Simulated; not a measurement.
Response to strain in CdS

Start from CdS in the wurtzite structure (space group P6_3mc, No. 186; a = 4.124 Å, c = 6.708 Å). Axes: x lies along a and z along c of the hexagonal cell.

Strains are applied to the cell and any free atomic positions relax; under biaxial strain the out-of-plane vector relaxes too.

All numbers come from DFT with PBEsol, PAW potentials and a 420 eV plane-wave cutoff, no spin-orbit coupling.

Candidates:
(a) biaxial strain +1.80 %, plane normal [001], relaxed out of plane
(b) biaxial strain +2.40 %, plane normal [001], relaxed out of plane
(c) biaxial strain +0.60 %, plane normal [001], relaxed out of plane

### Question
Order them by out-of-plane strain, lowest first.

### Answer
(b) biaxial strain +2.40 %, plane normal [001], relaxed out of plane (-2.29 %), (a) biaxial strain +1.80 %, plane normal [001], relaxed out of plane (-1.71 %), (c) biaxial strain +0.60 %, plane normal [001], relaxed out of plane (-0.56 %)

Stability against distortions was not tested.
